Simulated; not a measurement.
Where the default PAW files enter, the runs use the earlier of the program's two default sets.

Evanescent states of PbI₂ (P-3m1, CdI2 type, 3 atoms a cell, 41.8 Å³ an atom) along the normal of (100)

Level of theory: r2SCAN (plane waves, PAW).

The gap is the functional's own. No spin-orbit coupling. Mid-gap values are those at the computed energy nearest the middle.

Energies count from the valence-band top; κ is the least over a 8×6 mesh across the current.

```csv
E (eV),κ (1/Å),where
0.07,0.107,off Γ
0.20,0.160,off Γ
0.33,0.180,off Γ
0.46,0.192,off Γ
0.58,0.199,off Γ
0.71,0.203,off Γ
0.84,0.206,off Γ
0.97,0.207,off Γ
1.10,0.206,off Γ
1.24,0.205,off Γ
1.36,0.202,off Γ
1.50,0.197,off Γ
1.62,0.192,off Γ
1.75,0.184,off Γ
1.89,0.175,off Γ
2.02,0.163,off Γ
2.15,0.148,off Γ
2.27,0.129,off Γ
2.40,0.102,off Γ
2.54,0.055,off Γ
```

Task: How thick must the barrier be to attenuate the transmission by 10^4 when the electrodes' Fermi level lies at 0.84 eV, and what attenuation does that film give at 2.15 eV?

Result: d = 4 ln 10 / (2 × 0.206) = 22.4 Å. At 2.15 eV it gives 4 × 0.148/0.206 = 2.9 decades.
